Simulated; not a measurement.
Antifluorite Na2O was calculated with dielectric-dependent PBE hybrid (PAW).

Settings: plane-wave cutoff 460 eV, 8×8×8 k mesh, Fermi–Dirac smearing 0.01 eV, scalar-relativistic PAW data made under PBE.

The cell has the measured lattice parameters. Conventional cell: a = 5.5500 Å, b = 5.5500 Å, c = 5.5500 Å, α = 90.00°, β = 90.00°, γ = 90.00°.

```xyz
3
Lattice="0.0000 2.7750 2.7750 2.7750 0.0000 2.7750 2.7750 2.7750 0.0000" Properties=species:S:1:pos:R:3 pbc="T T T"
Na     1.3875     1.3875     1.3875
Na     4.1625     4.1625     4.1625
O      0.0000     0.0000     0.0000
```

Q: List the 11 lowest band energies at Γ above −25 eV (eV, relative to the valence band maximum), grouping those that round alike.

A: At Γ: -24.39 (×3), -24.19 (×3), -16.45, 0.00 (×3), 4.61.

Note: the run warned that its exchange threshold was loose for the stress; cell and atoms aren't relaxed at this level (pressure -1.6 GPa).
